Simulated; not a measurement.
The starting structures come from a database of crystals and need not be the phases stable at ambient conditions.

```
MnPt
1.0
    2.95072     0.00000     0.00000
    0.00000     2.95072     0.00000
    0.00000     0.00000     3.45371
Mn Pt
1 1
Direct
  0.00000   0.00000   0.00000
  0.50000   0.50000   0.50000
```

Space group of this cell: P4/mmm. The cell is taken as given; by PBEsol its mean pressure is -6.8 GPa.

Signs of the converged moments (0: under 0.4 μB), in the order of the atoms: + +.

Level of theory: PBEsol with self-consistent spin-orbit coupling (plane waves, PAW).

Varied: the period of the mesh. Costs are rough processor-time ratios of whole runs on one shared host; the tightest setting serves as the reference and is not exact either. The collinear order is imposed.

```tsv
setting	rough cost against the tightest	anisotropy energy E(a) − E(c) a cell (meV)
8×8×8	about 1/9	2.17
12×12×10	about 1/4	2.25
14×14×12	about 1/3	1.89
18×18×16	within a factor of 2	1.83
22×22×20	1	1.66
```

Which is the loosest setting from which on the anisotropy energy E(a) − E(c) a cell stays within 0.050 meV of the tightest one?

Only the tightest, 22×22×20: the series has not settled, and the next looser one is off by 0.17 meV.
